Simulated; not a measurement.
System: interstitial H in monoclinic ZrO2 (charge state +1). The step: a direct jump of one H atom; the atom moves 1.03 Å along (0.06, -0.15, 0.12) of the unit cell; the moving atom starts with neighbours O at 0.99, O at 1.92 Å and ends with O at 0.98, O at 2.13 Å. A PBE band (plane-wave PAW, the Γ point alone, 96 host sites, 37 SCF runs with any check of the saddle's order, static, no finite-size correction) gives a forward barrier of 0.28 eV. The saddle point's order was not checked. The charge state is imposed; whether it is stable for some Fermi level was not computed. Sites that were not tried may lie lower.

Single points at the band's start and saddle point can refine it. Rough cost of one point, in units of the band's mean SCF on the same machine:

| Level | Cost of one point |
|---|---|
| PBE, a 2×2×2 k-point mesh shifted by half a step | about 7 |
| r2SCAN at 500 eV, the Γ point alone | about 2 |

### Question
Which of these move the barrier by more than 0.1 eV, and how far does each move it?

### Answer
Not one does. PBE, a 2×2×2 k-point mesh shifted by half a step: 0.00 eV; r2SCAN at 500 eV, the Γ point alone: +0.06 eV. Each functional is compared with PBE at the same k-points.

The program is an electronic-structure code.
